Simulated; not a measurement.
This concerns the formation energy of Cr_Al in Al (fcc, Fm-3m). Reaction: Cr (bcc) + 63 Al (fcc) → cell A.

Cell A: a supercell of 64 sites of Al (fcc, Fm-3m) with Cr on an Al site (12 Al at 2.80 Å); spin state with PBE: net moment 2.1 μB a cell, k-point mesh 4×4×4.
```
CELL_PARAMETERS angstrom
     11.42999     0.00000     0.00000
      5.71499     9.89866     0.00000
      5.71499     3.29955     9.33255
ATOMIC_POSITIONS crystal
  Al 0.00000 0.00000 0.00000
  Al 0.00000 0.00000 0.24929
  Al 0.00000 0.00000 0.50000
  Al 0.00000 0.00000 0.75071
  Al 0.00000 0.24929 0.00000
  Al 0.99856 0.25061 0.25061
  Al 0.99856 0.25061 0.50022
  Al 0.00000 0.24929 0.75071
  Al 0.00000 0.50000 0.00000
  Al 0.99856 0.50022 0.25061
  Al 0.00000 0.50000 0.50000
  Al 0.00144 0.49978 0.74939
  Al 0.00000 0.75071 0.00000
  Al 0.00000 0.75071 0.24929
  Al 0.00144 0.74939 0.49978
  Al 0.00144 0.74939 0.74939
  Al 0.24929 0.00000 0.00000
  Al 0.25061 0.99856 0.25061
  Al 0.25061 0.99856 0.50022
  Al 0.24929 0.00000 0.75071
  Al 0.25061 0.25061 0.99856
  Al 0.25000 0.25000 0.25000
  Al 0.25061 0.25061 0.50022
  Al 0.24840 0.24840 0.75160
  Al 0.25061 0.50022 0.99856
  Al 0.25061 0.50022 0.25061
  Al 0.25471 0.50000 0.50000
  Al 0.25471 0.50000 0.74529
  Al 0.24929 0.75071 0.00000
  Al 0.24840 0.75160 0.24840
  Al 0.25471 0.74529 0.50000
  Al 0.24840 0.75160 0.75160
  Al 0.50000 0.00000 0.00000
  Al 0.50022 0.99856 0.25061
  Al 0.50000 0.00000 0.50000
  Al 0.49978 0.00144 0.74939
  Al 0.50022 0.25061 0.99856
  Al 0.50022 0.25061 0.25061
  Al 0.50000 0.25471 0.50000
  Al 0.50000 0.25471 0.74529
  Al 0.50000 0.50000 0.00000
  Al 0.50000 0.50000 0.25471
  Cr 0.50000 0.50000 0.50000
  Al 0.50000 0.50000 0.74529
  Al 0.49978 0.74939 0.00144
  Al 0.50000 0.74529 0.25471
  Al 0.50000 0.74529 0.50000
  Al 0.49978 0.74939 0.74939
  Al 0.75071 0.00000 0.00000
  Al 0.75071 0.00000 0.24929
  Al 0.74939 0.00144 0.49978
  Al 0.74939 0.00144 0.74939
  Al 0.75071 0.24929 0.00000
  Al 0.75160 0.24840 0.24840
  Al 0.74529 0.25471 0.50000
  Al 0.75160 0.24840 0.75160
  Al 0.74939 0.49978 0.00144
  Al 0.74529 0.50000 0.25471
  Al 0.74529 0.50000 0.50000
  Al 0.74939 0.49978 0.74939
  Al 0.74939 0.74939 0.00144
  Al 0.75160 0.75160 0.24840
  Al 0.74939 0.74939 0.49978
  Al 0.75000 0.75000 0.75000
```

Reference: Cr (bcc, Im-3m), 2 atoms in the cell; spin state with PBE: moments up on 1 and down on 1 atoms, net moment 0.0 μB a cell, k-point mesh 20×20×20 on the run's own vectors. Conventional cell: a = 2.8640 Å, b = 2.8640 Å, c = 2.8640 Å, α = 90.00°, β = 90.00°, γ = 90.00°.

Reference: Al (fcc, Fm-3m), 64 atoms in the cell, a perfect crystal on lattice vectors that match the other cells', k-point mesh 4×4×4 on the run's own vectors.

All numbers come from an electronic-structure code, plane waves with PAW, the program's default PAW set, cutoff 420 eV, 500 eV for r2SCAN. The structures are at rest with PBE, within the held lattices; other levels are single points on them. Neutral cells; Fermi-Dirac smearing of at most 0.10 eV in the solids, energies taken to zero width. The lattices are those relaxed with PBE, so at other levels the solids can be strained, which adds to the spread. Larger cells are relaxed from a start prepared with the learned potential CHGNet, on a coarser mesh till forces fall under 0.03 eV/Å, which some starts already meet. A dispersion term (D3(BJ), or D4 for r2SCAN) was computed beside these levels and is taken off wherever the name lacks it. Nuclei at rest; no vibrational terms. Cells are local rest points, mostly with their start's symmetry. No search over spin orders was made beyond those shown. Values are for these cell sizes. The state moves with the level: A has a net moment of 3.1 μB with r2SCAN and 2.1 μB with PBE, and the antiferromagnetic Cr reference has site moments of ±2.05 μB with r2SCAN and ±0.95 μB with PBE. Mesh and cell size may move defect energies by 0.1 eV or more. Cell A has symmetry Fm-3m and got no random move, so less symmetric positions, which may lie lower, weren't tried.

Problem. Estimate the value that PBE returns for this input.

Solution. -0.09 eV, for Cr (bcc) + 63 Al (fcc) → cell A.

Problem. What do the other levels give, and how wide is the spread?

Solution. 
| Level | value (eV) | less PBE |
|---|---|---|
| r2SCAN | -0.27 | -0.18 |

The levels span 0.18 eV, from r2SCAN (-0.27) to PBE (-0.09).
